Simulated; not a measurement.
Abridged output:

```
Relaxation: its limit of steps is 60 (relax.max_steps)
Pseudopotential: Hf, paw, valence charge 26
Pseudopotential: O, paw, valence charge 6
Crystal: 3 atoms, lattice volume = 29.184 Å³
Basis set: ecut = 420 eV, 563 PW (Γ), exchange–correlation on 48×48×48 points (8 copies of the dense FFT grid, shifted against one another)
Bands: 23, of which v1, the nominal top of the filled ones, is band 19 counted from 1 (18 counted from 0)
Symmetry: 12 space group operations
k-points: 112 of 1008
Functional: x = pbesol(κ = 0.804, μ = 0.12345679012345678), c = pbesol(β = 0.046)
SCF iter   1: F=—  HF=-16723.924293 eV  |F-HF|=—  |Δ(HF+E_count)|=         —  Δρ=2.31e-2  dr2=1.46e-1  ethr=1.77e-3  ⟨swp⟩=5.6  Hψ=10055  notcnv=0
SCF iter   2: F=—  HF=-16723.886584 eV  |F-HF|=—  |Δ(HF+E_count)|=   3.77e-2  Δρ=4.05e-3  dr2=4.92e-3  ethr=3.84e-4  ⟨swp⟩=2.0  Hψ=4142  notcnv=0
SCF 1 converged in 7 iterations: F = -16723.885729 eV  dr2 = 2.40e-9
relax step   1: F+E_penalty+E_count = -16723.88572864 eV  Δ(F+E_penalty+E_count) = +0.000e0 eV  max|allowed force component| = 4.996e-8 eV/Å  Δτ_max = 0.0000 Å  P = +49.999 GPa  Ω = 29.184 Å³  (7 SCF iters, dr2 threshold 1.00e-7 eV, accepted)
[... steps on the carried basis left out ...]
relax step  11: F+E_penalty+E_count = -16723.13002978 eV  Δ(F+E_penalty+E_count) = +1.397e-5 eV  max|allowed force component| = 1.099e-5 eV/Å  Δτ_max = 0.0000 Å  P = +74.999 GPa  Ω = 27.228 Å³  stress off target by 1.64e-3 GPa  SCF on the basis re-selected at this cell (its energy is not comparable with the rows above)  (8 SCF iters)
SCF converged after 8 iterations
Free energy (F): -16723.130030 eV
Internal energy: -16723.130030 eV  (E = F + TS)
E sigma→0 (E₀):  -16723.130030 eV
Fermi energy:    21.037140 eV
  E_disp       = -0.814703  (pairwise vdW)
--- Forces (eV/Å), atoms counted from 1 ---
  atom   1  Hf    -0.00000000     0.00000000     0.00000000
  atom   2  O      0.00000000    -0.00000000     0.00001099
  atom   3  O      0.00000000     0.00000000    -0.00001099
--- Stress (GPa, compression-positive) ---
       75.000005       0.000000      -0.000000
        0.000000      75.000005      -0.000000
       -0.000000      -0.000000      74.998360
  P = ⅓ Tr σ = 74.9995 GPa (749.995 kbar)
--- Relaxed structure (8 steps of the walk, 8 accepted, 3 SCFs on fresh bases) ---
  cell:  # Å, volume = 27.2277 Å³
    - [3.075435028451223, 0.0, -2.5816371167256696e-34]
    - [-1.5377175142256114, 2.6634048623272766, -2.1865239867990087e-32]
    - [-2.9337063593896606e-34, -2.8860336310495794e-32, 3.324047238433561]
  atoms:
    - { symbol: Hf, position: [-2.1870544476457704e-35, 2.793298594035356e-35, -2.0549475190114812e-20] }
    - { symbol: O, position: [0.33333333333333337, 0.6666666666666667, 0.27079133852891135] }
    - { symbol: O, position: [0.6666666666666667, 0.33333333333333337, 0.7292086614710888] }
```

### Question
What was computed, and what are the main results?

### Answer
HfO2, 3 atoms in the cell, with PBEsol-D3(BJ) (PAW, no SOC), from a series relaxed to a target (pressure 75 GPa). The last SCF converged to F = -16723.130030 eV, or -5574.3767 eV per atom, at a pressure of 75.00 GPa. The total energy compares only with runs of the same code, potentials and settings.

At 75 GPa the axis ratio c/a lies over 15 % below that of the cell relaxed without pressure, so the cell is far from its unloaded form. Spin-orbit coupling, missing from the scalar runs, can matter with Hf. Load acts through the strain it causes; cell and atoms are relaxed under it. Stability against distortions was not tested. No other phases were tried under pressure. The cell was made from HfO₂ in the CdI2 type structure (space group P-3m1, No. 164; a hypothetical phase, not in the database extracts checked; layered, stacked along the Cartesian z axis) by this change: pressure 75 GPa.

Keys are those of the program.
